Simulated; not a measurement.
Consider the energy of configuration A over configuration B. The value is E(A) − E(B).

Cell A: a slab of composition Si28Ge4 built on Si (diamond, Fd-3m) (100), with 22 atoms on that crystal's sites, 32 atoms, square cell of 7.74 Å (59.8 Å²), symmetry Pm within 0.02 Å, 9.8 Å thick under 16 Å of vacuum, in-plane vectors held at the crystal's; planes from bottom to top: Si2 × 2 | Si4 × 5 | Ge4 | Si2 × 2; foreign atoms: two times Ge bound to 4 Si at 2.42–2.45 Å; two times Ge bound to 4 Si at 2.36–2.52 Å; spin state with PBE: run without spin, k-point mesh 3×3×1.
```xyz
32
Lattice="7.7353 0.0000 0.0000 0.0000 7.7353 0.0000 0.0000 0.0000 25.4713" Properties=species:S:1:pos:R:3 pbc="T T T"
Si     0.0000     1.0835     8.6094
Si     2.0530     0.1742     9.2649
Si     1.9392     1.9474    10.8476
Si     0.0000     1.9644    12.1705
Si     0.0000    -0.0013    13.4835
Si     1.9327     0.0122    14.8502
Ge     1.9262     2.0532    16.1611
Si     0.0000     2.3848    17.6429
Si     0.0000     3.2948     7.8772
Si     1.8180     3.7992     9.3426
Si     1.9352     5.8836    10.5160
Si     0.0000     5.9310    11.9059
Si     0.0000     4.0139    13.3009
Si     1.9256     3.9297    14.6402
Ge     1.9218     5.8156    16.3095
Si     0.0000     4.5696    16.8838
Si     3.8677     0.7278     7.8177
Si     5.6824     0.1742     9.2649
Si     5.7962     1.9474    10.8476
Si     3.8677     1.9261    12.1855
Si     3.8677    -0.0495    13.4764
Si     5.8027     0.0122    14.8502
Ge     5.8092     2.0532    16.1611
Si     3.8677     2.4159    17.6014
Si     3.8677     2.9138     8.6387
Si     5.9173     3.7992     9.3426
Si     5.8002     5.8836    10.5160
Si     3.8677     5.8547    11.9088
Si     3.8677     3.9693    13.3296
Si     5.8098     3.9297    14.6402
Ge     5.8135     5.8156    16.3095
Si     3.8677     4.5948    16.8442
```

Cell B: a slab of Si (diamond, Fd-3m) cut along (100), 32 atoms, square cell of 7.74 Å (59.8 Å²), symmetry Pm within 0.02 Å, 9.9 Å thick under 16 Å of vacuum, in-plane vectors held at the crystal's; planes from bottom to top: Si2 × 2 | Si4 × 6 | Ge2 × 2, its two faces unlike (dipole correction applied); added, foreign or displaced atoms, above the top plane and below the bottom plane: two times Si2 bound through Si to 2 Si at 2.34 Å; Ge2 bound through Ge to 2 Si at 2.39 Å; Ge2 bound through Ge to 2 Si at 2.38 Å; spin state with PBE: run without spin, k-point mesh 3×3×1.
```xyz
32
Lattice="7.7353 0.0000 0.0000 0.0000 7.7353 0.0000 0.0000 0.0000 25.4713" Properties=species:S:1:pos:R:3 pbc="T T T"
Si     0.0000     1.0779     8.5919
Si     2.0435     0.1590     9.2523
Si     1.9344     1.9371    10.8200
Si     0.0000     1.9539    12.1487
Si     0.0000     0.0030    13.4766
Si     1.9282     0.0519    14.8812
Si     1.9321     2.0777    16.1196
Ge     0.0000     2.2960    17.7498
Si     0.0000     3.3002     7.8577
Si     1.8182     3.8029     9.3306
Si     1.9364     5.8783    10.5170
Si     0.0000     5.9247    11.9073
Si     0.0000     3.9966    13.2905
Si     1.9318     3.9085    14.6296
Si     1.9235     5.7811    16.1477
Ge     0.0000     4.6898    17.0508
Si     3.8677     0.7415     7.8346
Si     5.6919     0.1590     9.2523
Si     5.8009     1.9371    10.8200
Si     3.8677     1.9089    12.1543
Si     3.8677    -0.0390    13.4817
Si     5.8071     0.0519    14.8812
Si     5.8032     2.0777    16.1196
Ge     3.8677     2.3194    17.7333
Si     3.8677     2.9325     8.6272
Si     5.9171     3.8029     9.3306
Si     5.7989     5.8783    10.5170
Si     3.8677     5.8611    11.9147
Si     3.8677     3.9482    13.2996
Si     5.8036     3.9085    14.6296
Si     5.8119     5.7811    16.1477
Ge     3.8677     4.7164    17.0260
```

All numbers come from an electronic-structure code, plane waves with PAW, its PAW set soft_1, cutoff 420 eV, 500 eV for r2SCAN. The structures are at rest with PBE, within the held lattices; other levels are single points on them. HSE06 runs on coarser k-point meshes, mended by the PBE difference between the two meshes. Neutral cells; Fermi-Dirac smearing of at most 0.05 eV in the solids, energies taken to zero width. The lattices are those relaxed with PBE or held as stated, so at other levels the solids can be strained, which adds to the spread. Larger cells are relaxed from a start prepared with the learned potential CHGNet, on a coarser mesh till forces fall under 0.03 eV/Å, which some starts already meet. A dispersion term (D3(BJ), or D4 for r2SCAN) was computed beside these levels and is taken off wherever the name lacks it. Space groups of crystals are read within 0.01 Å. No zero-point or thermal terms. The structures are the rest points that the relaxations reached, not proven lowest. No correction for cell size. Cell A has symmetry Pm within 0.02 Å and got no random move, so less symmetric positions, which may lie lower, weren't tried. Cell B has symmetry Pm within 0.02 Å and got no random move, so less symmetric positions, which may lie lower, weren't tried.

Give the value at the level PBE.

1.04 eV for A less B, so B lies lower.

How does the value move with the functional?


| Level | value (eV) | less PBE |
|---|---|---|
| r2SCAN | 0.89 | -0.15 |
| HSE06 | 0.86 | -0.18 |

The levels shown span 0.18 eV, from HSE06 (0.86) to PBE (1.04).
